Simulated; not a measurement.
# A computed series for TaC: point defects

Base system: a 16-atom supercell of TaC in the rock salt structure (space group Fm-3m, No. 225; a = 4.476 Å) at its relaxed geometry.

One neutral defect a cell, atoms relaxed at fixed cell.

Computed with PBE (PAW; 420 eV plane waves; scalar-relativistic without spin-orbit coupling).

```json
[
 {"variant": "perfect supercell", "pressure": "0.0 GPa", "largest displacement of a host atom from its site in the perfect cell": "–"},
 {"variant": "Ta on a C site (antisite)", "pressure": "[?]", "largest displacement of a host atom from its site in the perfect cell": "0.43 Å"},
 {"variant": "Ta interstitial (started 1.58 Å from the nearest host atom)", "pressure": "54.6 GPa", "largest displacement of a host atom from its site in the perfect cell": "[?]"},
 {"variant": "Be on a C site, symmetric start", "pressure": "6.3 GPa", "largest displacement of a host atom from its site in the perfect cell": "0.04 Å"},
 {"variant": "C vacancy", "pressure": "[?]", "largest displacement of a host atom from its site in the perfect cell": "[?]"},
 {"variant": "Li interstitial (started 1.58 Å from the nearest host atom)", "pressure": "15.0 GPa", "largest displacement of a host atom from its site in the perfect cell": "0.21 Å"}
]
```

Task: What belongs in the blanks?

Result: 
- Ta on a C site (antisite), pressure: 33.9 GPa
- Ta interstitial (started 1.58 Å from the nearest host atom), largest displacement of a host atom from its site in the perfect cell: 0.46 Å
- C vacancy, pressure: -3.9 GPa
- C vacancy, largest displacement of a host atom from its site in the perfect cell: 0.03 Å

In so small a cell the defect repeats every few ångströms: this is an ordered compound, not a dilute defect. Defects with a symmetric start kept the site's symmetry and may sit on a saddle; the others started slightly shaken. The final runs are not spin-polarised. An odd electron count without spin: Ta9C7, Ta9C8 and LiTa8C8.
